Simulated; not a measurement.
CaIrO3: pressure series

Start from CaIrO$_{3}$ (space group Cmcm, No. 63; a = 3.1735 Å, b = 9.6710 Å, c = 7.2474 Å).

Cell and atoms are relaxed at each pressure.

Calculations: unnamed code, PBEsol, PAW, cutoff 420 eV, no SOC.

```tsv
P (GPa)	V (Å³/atom)
-2.00	11.254
-0.99	11.186
0.29	11.103
0.68	11.078
1.49	11.027
2.99	10.938
4.99	10.824
7.49	10.690
9.99	10.565
```

### Question
Fit a third-order Birch–Murnaghan equation of state.

### Answer
Least squares on P(V) = (3B₀/2)[(V₀/V)^(7/3) − (V₀/V)^(5/3)]·[1 + (3/4)(B₀′ − 4)((V₀/V)^(2/3) − 1)] gives V₀ = 11.12 Å³/atom, B₀ = 173 GPa and B₀′ = 4.6.

Load acts through the strain it causes; cell and atoms are relaxed under it. No phonon test of stability was made. No other phases were tried under pressure. No Hubbard U is applied, and correlation can decide whether such a compound is a metal. The runs are not spin-polarised and give a non-magnetic metal at zero pressure, whereas real post-perovskite CaIrO$_{3}$ is an antiferromagnetic insulator at low temperature. The fit describes the non-magnetic state.
